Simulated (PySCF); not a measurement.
PySCF 2.14.0, HF/def2-svp, df: O=S(=O)(c1ccccc1)c1ccc2ccccc2c1, 31 atoms. The geometry is a generated start, not checked to be a minimum at this level.

```
Item                          Result
-------------------  ---------------
task                          energy
method                            hf
basis                       def2-svp
two-electron scheme  density fitting
mf.init_guess        minao (default)
mf.DIIS              CDIIS (default)
mf.diis_space            8 (default)
mf.conv_tol          1e-09 (default)
basis functions                  330
```

On 4 threads, 1 BLAS thread. Build: conda-forge: OpenMP (GNU), OpenBLAS with its own threads, libcint, Libxc. One run each, on a shared machine, so no times are given.

Values of mol.max_memory tried: 8000 MB, 4000 MB, 2000 MB, 1000 MB, 500 MB, 300 MB, 200 MB.

Which of these memory settings still run, and by which path?

It runs down to 200 MB, the lowest tried, with the same result. At 8000 MB: fitted integrals in memory. From 500 MB down: fitted integrals in a file.

| mol.max_memory | path | peak memory |
|---|---|---|
| 8000 MB | fitted integrals in memory | 1.6 GiB |
| 4000 MB | fitted integrals in memory | 1.6 GiB |
| 2000 MB | fitted integrals in memory | 1.2 GiB |
| 1000 MB | fitted integrals in memory | 0.89 GiB |
| 500 MB | fitted integrals in a file | 0.34 GiB |
| 300 MB | fitted integrals in a file | 0.25 GiB |
| 200 MB | fitted integrals in a file | 0.21 GiB |

Peak memory is the kernel's count for the largest process, libraries included and scratch files not. The peak passes the setting at 200 MB: it is no hard cap.
